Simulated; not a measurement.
Consider the following.

```
CELL_PARAMETERS angstrom
      2.72800     0.00000     0.00000
      0.00000     2.72800     0.00000
      0.00000     0.00000     3.73736
ATOMIC_POSITIONS crystal
  Fe 0.00000 0.00000 0.00000
  Pt 0.50000 0.50000 0.50000
```

Space group of this cell: P4/mmm. The cell is taken as given; by PBEsol its mean pressure is -7.3 GPa.

Signs of the converged moments (0: under 0.4 μB), in the order of the atoms: + 0.

All runs by the program, plane waves and fully relativistic PAW; the base is PBEsol with self-consistent spin-orbit coupling. Axes are those of the conventional cell.

```json
[
 {"run": "base", "moment of the collinear pre-run (μB a cell)": "3.32", "E(a) − E(c) (meV a cell)": "2.6", "E(a+b) − E(c) (meV a cell)": "2.7"},
 {"run": "LDA in place of PBEsol", "moment of the collinear pre-run (μB a cell)": "3.25", "E(a) − E(c) (meV a cell)": "2.9", "E(a+b) − E(c) (meV a cell)": "2.9"},
 {"run": "PBE in place of PBEsol", "moment of the collinear pre-run (μB a cell)": "3.32", "E(a) − E(c) (meV a cell)": "2.7", "E(a+b) − E(c) (meV a cell)": "2.7"},
 {"run": "c shortened by 3 % at fixed volume", "moment of the collinear pre-run (μB a cell)": "3.41", "E(a) − E(c) (meV a cell)": "…", "E(a+b) − E(c) (meV a cell)": "…"},
 {"run": "c stretched by 3 % at fixed volume", "moment of the collinear pre-run (μB a cell)": "3.24", "E(a) − E(c) (meV a cell)": "3.2", "E(a+b) − E(c) (meV a cell)": "3.2"}
]
```

### Question
What belongs in the gaps?

### Answer

- c shortened by 3 % at fixed volume, E(a) − E(c) (meV a cell): 1.7
- c shortened by 3 % at fixed volume, E(a+b) − E(c) (meV a cell): 1.7
